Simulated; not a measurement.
A bare NiAl wire along [100], square section, 13 atoms a period (Ni9Al4, so richer in nickel than bulk NiAl), stretched and compressed along its axis from its relaxed period of 2.660 Å, atoms relaxed at each length.

Calculation: PBE (plane waves to 420 eV, PAW). Mesh 1×1×22. No spin polarisation, so a magnetic state wasn't tested. One-dimensional cell, images about 11 Å apart. An idealised model, cut from the bulk lattice. Symmetry and one short period hold its shape; lower forms weren't sought. Buckling under compression is shut out by symmetry and the short period. Energies are free energies at a Fermi–Dirac width of 0.05 eV, from the unstrained cell.

```csv
strain (%),energy (meV a period),axial force (nN)
-3.0,+84,-3.61
-1.5,+20,-1.63
0.0,0,0.00
+1.5,(withheld),(withheld)
+3.0,+63,+2.32
+6.0,(withheld),(withheld)
```

Q: What belongs in the gaps?

A: 
- +1.5, energy (meV a period): +17
- +1.5, axial force (nN): +1.31
- +6.0, energy (meV a period): +213
- +6.0, axial force (nN): +3.45
